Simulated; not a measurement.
The reference is CdTe in the zinc blende structure (space group F-43m, No. 216; a = 6.5576 Å).

The change: Zn replaces 75.0 % of the Cd, ordered in a cell of 8 atoms (starting symmetry P-43m) and fully relaxed.

The other end (x = 1) is ZnTe in the zinc blende structure (space group F-43m, No. 216): 28.56 Å³/atom, gap 1.79 eV.

Levels (PAW): r2SCAN (500 eV, no SOC); HSE06 (420 eV, no SOC).

The geometry is relaxed with r2SCAN.

* **r2SCAN band gap**: 1.54 eV

Q: Predict the band gap from HSE06.

A: The band gap grows by 0.43 eV, from 1.54 eV to 1.97 eV.

Single points use the geometry relaxed with r2SCAN. Each cell is one ordered arrangement of few atoms, which overstates ordering effects compared with a random alloy. With Te present, leaving out spin-orbit coupling can change the band edges. Whether these cells are dynamically stable was not tested.
